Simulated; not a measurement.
A self-consistent single point of the (001) slab of Li2ZrN2 (cut from a parent of space group no. 164; 10 atoms in the cell) with the unnamed code.

Method of the run: PBEsol, default PAW files made with PBE (plane waves; the unnamed code).

The change in words: vacuum of 25 angstrom (first run: 14 Å). Reference geometry:
```xyz
10
Lattice="3.2881 0.0000 0.0000 -1.6441 2.8476 0.0000 0.0000 0.0000 23.6311" Properties=species:S:1:pos:R:3 pbc="T T T"
Li     1.6441     0.9492    11.1810
Li     0.0000     1.8984     7.0000
Zr     0.0000     0.0000     9.0905
N      1.6441     0.9492     7.8746
N      0.0000     1.8984    10.3064
Li     1.6441     0.9492    16.6311
Li     0.0000     1.8984    12.4501
Zr     0.0000     0.0000    14.5406
N      1.6441     0.9492    13.3247
N      0.0000     1.8984    15.7566
```

Reference input (self-consistent single point, DFT, PBEsol, plane waves, default PAW files made with PBE): basis.ecutwfc = 420 eV; kpoints.mp_grid.grid = 8 8 1; hamiltonian.xc = pbesol; hamiltonian.pseudopotentials = {kind: paw} (the program's default PAW files); scf.occupations.method = fermi_dirac; scf.occupations.width = 0.02 eV. This run's input differs from it in these lines:

Unnamed-code input:
```diff
@@ -4,14 +4,14 @@
     - [-1.644072, 2.847617, 0.000000]
-    - [0.000000, 0.000000, 23.631117]
+    - [0.000000, 0.000000, 34.631098]
   atoms:
-    - { symbol: Li, position: [0.666667, 0.333333, 0.473148] }
-    - { symbol: Li, position: [0.333333, 0.666667, 0.296220] }
-    - { symbol: Zr, position: [0.000000, 0.000000, 0.384684] }
-    - { symbol: N, position: [0.666667, 0.333333, 0.333231] }
-    - { symbol: N, position: [0.333333, 0.666667, 0.436137] }
-    - { symbol: Li, position: [0.666667, 0.333333, 0.703780] }
-    - { symbol: Li, position: [0.333333, 0.666667, 0.526852] }
-    - { symbol: Zr, position: [0.000000, 0.000000, 0.615316] }
-    - { symbol: N, position: [0.666667, 0.333333, 0.563863] }
-    - { symbol: N, position: [0.333333, 0.666667, 0.666774] }
+    - { symbol: Li, position: [0.666667, 0.333333, 0.481677] }
+    - { symbol: Li, position: [0.333333, 0.666667, 0.360947] }
+    - { symbol: Zr, position: [0.000000, 0.000000, 0.421312] }
+    - { symbol: N, position: [0.666667, 0.333333, 0.386202] }
+    - { symbol: N, position: [0.333333, 0.666667, 0.456422] }
+    - { symbol: Li, position: [0.666667, 0.333333, 0.639053] }
+    - { symbol: Li, position: [0.333333, 0.666667, 0.518323] }
+    - { symbol: Zr, position: [0.000000, 0.000000, 0.578688] }
+    - { symbol: N, position: [0.666667, 0.333333, 0.543578] }
+    - { symbol: N, position: [0.333333, 0.666667, 0.613801] }
 basis:
```

Output, abridged:

```
SCF iter   1: F=—  HF=-10594.875510 eV  |F-HF|=—  |Δ(HF+E_count)|=         —  Δρ=6.85e-3  dr2=2.31e-1  ethr=1.77e-3  ⟨swp⟩=7.9  Hψ=1779  notcnv=0  defer=1
all-band conjugate gradients solve this SCF's bands
preconditioner: auto → Resta (q_TF=auto, 2.036 Å⁻¹)
SCF iter   2: F=—  HF=-10594.847546 eV  |F-HF|=—  |Δ(HF+E_count)|=   2.80e-2  Δρ=4.00e-3  dr2=9.84e-2  ethr=4.13e-4  ⟨swp⟩=2.3  Hψ=690  notcnv=0  defer=36
   [... lines left out ...]
SCF iter   6: F=—  HF=-10594.833051 eV  |F-HF|=—  |Δ(HF+E_count)|=   6.99e-5  Δρ=5.53e-5  dr2=3.54e-5  ethr=1.90e-7  ⟨swp⟩=2.2  Hψ=553  notcnv=0  defer=39
SCF iter   7: F=—  HF=-10594.832985 eV  |F-HF|=—  |Δ(HF+E_count)|=   6.65e-5  Δρ=2.83e-5  dr2=6.83e-6  ethr=6.33e-8  ⟨swp⟩=2.0  Hψ=475  notcnv=0  defer=39
SCF iter   8: F=—  HF=-10594.832987 eV  |F-HF|=—  |Δ(HF+E_count)|=   2.61e-6  Δρ=1.57e-5  dr2=1.38e-6  ethr=1.22e-8  ⟨swp⟩=2.1  Hψ=476  notcnv=0  defer=39
SCF iter   9: F=-10594.832987 eV  HF=-10594.832987 eV  |F-HF|=2.70e-8  |Δ(HF+E_count)|=   1.84e-7  Δρ=3.34e-6  dr2=7.22e-8  ethr=1.79e-10  ⟨swp⟩=14.9  Hψ=1996  notcnv=0
SCF 1 converged in 9 iterations: F = -10594.832987 eV  dr2 = 7.22e-8
Free energy (F): -10594.832987 eV
Internal energy: -10594.832987 eV  (E = F + TS)
E sigma→0 (E₀):  -10594.832987 eV
Fermi energy:    1.955979 eV
--- Forces (eV/Å), atoms counted from 1 ---
  atom   1  Li     0.00000000     0.00000000    -0.06955080
  atom   2  Li    -0.00000000    -0.00000000     0.12224317
  atom   3  Zr    -0.00000000     0.00000000    -0.03560977
  atom   4  N      0.00000000    -0.00000000     0.23951990
  atom   5  N      0.00000000     0.00000000    -0.20413105
  atom   6  Li     0.00000000     0.00000000    -0.12224317
  atom   7  Li    -0.00000000    -0.00000000     0.06955080
  atom   8  Zr     0.00000000    -0.00000000     0.03560977
  atom   9  N      0.00000000    -0.00000000     0.20413105
  atom  10  N      0.00000000     0.00000000    -0.23951990
--- Stress (GPa, compression-positive) ---
       -2.293437       0.000000       0.000000
        0.000000      -2.293437      -0.000000
        0.000000      -0.000000      -1.070880
  P = ⅓ Tr σ = -1.8859 GPa (-18.859 kbar)
  The stress holds the Pulay correction. Without it, at fixed plane waves, as pw.x and ABINIT print it: P = -2.0003 GPa
```

The run converged in 9 iterations. Against the reference run the free energy stays essentially unchanged (within 1 meV/atom), the largest force stays at 0.240 eV/Å and the gap on the mesh goes from 1.230 to 1.248 eV.

The starting cell comes from a database of computed structures (which also holds hypothetical and non-ambient phases and stackings), without a prior relaxation at this level. The slab is cut from that crystal, and its faces are unrelaxed. Its lattice was rescaled by up to half a per cent. Spin polarisation is off, though cut faces can carry moments; a gap of a slab can lie between surface states.
